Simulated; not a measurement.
Subject: the energy of one form of MgSe over another. The value is E(A) − E(B), in meV per atom.

A: MgSe (wurtzite, P6₃mc), 4 atoms in the cell; this is a cell whose start was taken from, or built on, an entry of a structure database, and that this text hasn't matched to a measured one, k-point mesh 12×12×6 on the run's own vectors.
```
MgSe
1.0
    4.25531     0.00000     0.00000
   -2.12766     3.68521     0.00000
    0.00000     0.00000     6.86571
Mg Se
2 2
Direct
  0.66667   0.33333   0.49812
  0.33333   0.66667   0.99812
  0.66667   0.33333   0.87688
  0.33333   0.66667   0.37688
```

B: MgSe (zinc blende, F-43m), 2 atoms in the cell; this is a cell whose start was taken from, or built on, an entry of a structure database, and that this text hasn't matched to a measured one, k-point mesh 10×10×10 on the run's own vectors.
```yaml
crystal:
  lattice:
    - [0.00000, 2.99750, 2.99750]
    - [2.99750, 0.00000, 2.99750]
    - [2.99750, 2.99750, 0.00000]
  atoms:
    - { symbol: Mg, position: [0.00000, 0.00000, 0.00000] }
    - { symbol: Se, position: [0.25000, 0.25000, 0.25000] }
```

Plane-wave PAW calculations with the program, its default PAW set, cutoff 420 eV. The structures are at rest with PBE; other levels are single points on them. HSE06 runs on coarser k-point meshes, mended by the PBE difference between the two meshes. Neutral cells; Fermi-Dirac smearing of at most 0.05 eV in the solids, energies taken to zero width. The lattices are those relaxed with PBE, so at other levels the solids can be strained, which adds to the spread. A dispersion term (D3(BJ), or D4 for r2SCAN) was computed beside these levels and is taken off wherever the name lacks it. No zero-point or thermal terms.

Question: What value does HSE06 give?

Answer: -6 meV/atom for A less B, so MgSe (wurtzite, P6₃mc) (A) lies lower.

Question: How does the value move with the functional?

Answer: 
```tsv
Level	value (meV/atom)	less HSE06
PBE	-5	1
```

The levels shown span only 1 meV/atom, too little to tell them apart.
